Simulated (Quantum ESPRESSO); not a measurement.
# Several settings converged on AgCl (I4mm, 2 atoms in the cell)

```
AgCl
1.0
    0.00000     2.76112     2.76112
    2.76112     0.00000     2.76112
    2.76112     2.76112     0.00000
Ag Cl
1 1
Direct
  0.00905   0.00905   0.99095
  0.50000   0.50000   0.50000
```

Base method: PBE, SSSP 1.1.2 efficiency (PBE) pseudopotentials (plane waves; Quantum ESPRESSO 7.5).

Base settings: ecutwfc = 60 Ry; ecutrho = 480 Ry; occupations = smearing; smearing = fd; degauss = 0.00147 Ry; potentials = {Ag: Ag_ONCV_PBE-1.0.oncvpsp.upf, Cl: cl_pbe_v1.4.uspp.F.UPF}; K_POINTS = automatic 4 4 4 0 0 0; conv_thr = 1e-10 Ry; mixing_beta = 0.3.

The count of work is k-points × plane waves × bands × iterations; it is no time. Core times come from one kind of shared machine, to one figure; runs under 30 s give none.

**The k-point mesh**

The second cell is the first with its lattice scaled by 0.98.

Only quantities that move along the ladder and can be compared are tabulated.

```tsv
K_POINTS	free energy less the last step's (meV/atom)	energy of the compressed cell less the first (meV/atom)	pressure (GPa)	largest difference of a force vector from the last step's (eV/Å)	gap on the mesh (eV)	count of work / last	core time / last (rough)
automatic 2 2 2 0 0 0	362.76	81.08	8.16	0.097	0.888	0.0077	–
automatic 4 4 4 0 0 0	6.32	32.75	2.43	0.002	0.970	0.027	0.07
automatic 5 5 5 0 0 0	1.10	31.58	2.30	0.000	1.117	0.037	0.07
automatic 7 7 7 0 0 0	0.06	31.32	2.27	0.000	1.048	0.083	0.1
automatic 9 9 9 0 0 0	0.00	31.30	2.27	0.000	1.019	0.16	0.2
automatic 11 11 11 0 0 0	0.00	31.30	2.27	0.000	1.004	0.26	0.3
automatic 13 13 13 0 0 0	0.00	31.30	2.27	0.000	0.995	0.41	0.5
automatic 16 16 16 0 0 0	0.00	31.30	2.27	0.000	0.973	0.73	0.8
automatic 18 18 18 0 0 0	0.00	31.30	2.27	0.000	0.973	1.0	1
```

Coarsest K_POINTS that holds the forces within 0.02 eV/Å of the last step, with all finer ones: automatic 4 4 4 0 0 0, at 0.027 of the last step's count of work and about 0.07 of the last step's time; the step before is off by 0.097 eV/Å.

Coarsest K_POINTS that holds the pressure within 0.05 GPa of the last step, with all finer ones: automatic 5 5 5 0 0 0, at 0.037 of the last step's count of work and about 0.07 of the last step's time; the step before is off by 0.17 GPa.

Coarsest K_POINTS that holds the energy of the compressed cell less the first within 2 meV/atom of the last step, with all finer ones: automatic 4 4 4 0 0 0, at 0.027 of the last step's count of work and about 0.07 of the last step's time; the step before is off by 50 meV/atom.

The energy difference between the two cells stays within 1 meV/atom of the last step's from automatic 5 5 5 0 0 0 on, the total only from automatic 7 7 7 0 0 0 on: much of the error is common to both cells and cancels.

The gap on the mesh depends on whether the mesh is even or odd: the even ones from 4 4 4 on give 0.970 to 0.973 eV, the odd ones more, falling towards that value as they get denser. Only even Γ-centred meshes hold the zone-boundary point L, where the valence band of rock-salt AgCl has its top.

**The SCF threshold**

The mesh stays at the base's, so the ladder's end is converged at best in this setting alone.

Only quantities that move along the ladder and can be compared are tabulated.

```csv
conv_thr,free energy less the last step's (meV/atom),gap on the mesh (eV),count of work / last
0.0073 Ry,2.29,0.975,0.20
0.00073 Ry,0.48,0.970,0.27
7.3e-05 Ry,0.23,0.951,0.33
7.3e-07 Ry,0.00,0.970,0.53
7.3e-09 Ry,0.00,0.970,0.67
1e-10 Ry,0.00,0.970,0.87
7.3e-12 Ry,0.00,0.970,0.93
7.3e-14 Ry,0.00,0.970,1.0
```

Coarsest conv_thr that holds the gap on the mesh within 0.01 eV of the last step, with all finer ones: 7.3e-07 Ry; the step before is off by 0.019 eV.

Coarsest conv_thr that holds the free energy within 2 meV/atom of the last step, with all finer ones: 0.00073 Ry, at 0.27 of the last step's count of work; the step before is off by 2.3 meV/atom.

On the base run: the starting cell has typed, rounded lattice constants, without a prior relaxation at this level. Its lattice was rescaled by up to half a per cent. One atom was moved a little off its site on purpose.
